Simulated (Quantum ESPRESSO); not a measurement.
σyy against uniaxial strain in rock-salt MgSe (space group 225): C12 (Quantum ESPRESSO, PBE)

```xyz
2
Lattice="0.0000 2.7545 2.7545 2.7132 0.0000 2.7545 2.7132 2.7545 0.0000" Properties=species:S:1:pos:R:3 pbc="T T T"
Mg     0.0000     0.0000     0.0000
Se     2.7132     2.7545     2.7545
```

Method of the run: PBE, GBRV 1.5 ultrasoft (PBE) pseudopotentials (plane waves; Quantum ESPRESSO). Settings: ecutwfc = 52 Ry; ecutrho = 260 Ry; occupations = smearing; smearing = fermi-dirac; degauss = 0.000734986 Ry; potentials = {Mg: mg_pbe_v1.4.uspp.F.UPF, Se: se_pbe_v1.uspp.F.UPF}; K_POINTS = automatic 12 12 12 0 0 0; conv_thr = 1e-10 Ry; mixing_beta = 0.3. The cell above is the first row's. The rows stretch one cube axis (x) by the strain ε and hold the other two. Stress is positive in tension. In all rows fractional positions and the k mesh are held.

| ε (%) | σyy (GPa) |
|---|---|
| -1.5 | -0.503 |
| -1.0 | -0.323 |
| -0.5 | -0.149 |
| 0.0 | 0.022 |
| 0.5 | 0.190 |
| 1.0 | 0.353 |
| 1.5 | 0.513 |
| 2.0 | ? |

Fit σyy of the 7 rows that show it with a parabola. Least squares gives σyy = 0.0224 + 0.33850·ε - 0.00767·ε². Residuals (row less fit): -0.0004, 0.0008, -0.0002, -0.0004, 0.0003, -0.0002, 0.0001; standard error 0.0005 (degrees of freedom: 4). The slope at ε = 0, 0.33850 GPa per cent, gives C12 ≈ 100 × 0.33850 = 34 GPa, for the static lattice.

Predict the withheld σyy at ε = 2.0 from the fit, and compare with the calculation.

σyy = 0.0224 + 0.33850 × 2.0 - 0.00767 × 2.0² = 0.6687 GPa. The calculation gives 0.669 GPa, which the fit meets to the printed digits. The row lies outside the fitted rows, so this is an extrapolation. From the scatter of the fitted rows alone, a prediction at this place has a standard error of 0.0010 GPa, so the miss is 0.3 times that.

Carrying the step between the two nearest rows on in a straight line would have given 0.673, off by 0.004; series whose last step already gives the withheld value aren't shown. The reference cell has the volume at which an earlier scan in this program and functional put its minimum by a fit. This is one of several polymorphs. The runs keep the symmetry of the cell, so they don't test it for distortions. The unstrained cell stands at a pressure of -0.02 GPa, and the constants belong to that pressure. By symmetry this strain leaves no force on the atoms; the largest in the rows is 0.000 eV/Å. Cutoffs and mesh are single choices, not tested for convergence of this quantity. Series with a scatter that would blur these digits, or in which a gap closes, are not shown. Strain series were run only where this level's volume lies within 10 % of a first guess from the measured size.
